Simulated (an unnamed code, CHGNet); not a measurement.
## How the formation enthalpy of MgSe (P6₃mc, No. 186, 4 atoms in the cell; start mp-1018040; a measured phase of this formula has another space group) moves with the method

No measured value is used here.

Put these levels in order of the formation enthalpy that they give for MgSe (P6₃mc, No. 186, 4 atoms in the cell; start mp-1018040; a measured phase of this formula has another space group), smallest first: CHGNet-r²SCAN, r²SCAN+rVV10 (unnamed code), r²SCAN-D4 (unnamed code).

r²SCAN-D4 (-1.483 eV/atom), r²SCAN+rVV10 (-1.454 eV/atom), CHGNet-r²SCAN (-1.419 eV/atom)

r²SCAN+rVV10, CHGNet-r²SCAN, r²SCAN-D4: the relaxation could not lower the start's symmetry, so the cell can be a saddle point above a distorted one. r²SCAN-D4: a distance lies near a switch of the dispersion term, which can move the cell. Each level is taken at its own relaxed cell. The unnamed code's density-functional and Hartree–Fock values are scalar-relativistic unless marked +SOC, with PAW data made under PBE.

Machine-learned potentials (CHGNet-r²SCAN) are trained on DFT data: a solid inside that data is no test of them.

A start named mp-… is a Materials Project structure, which need not be a measured phase.
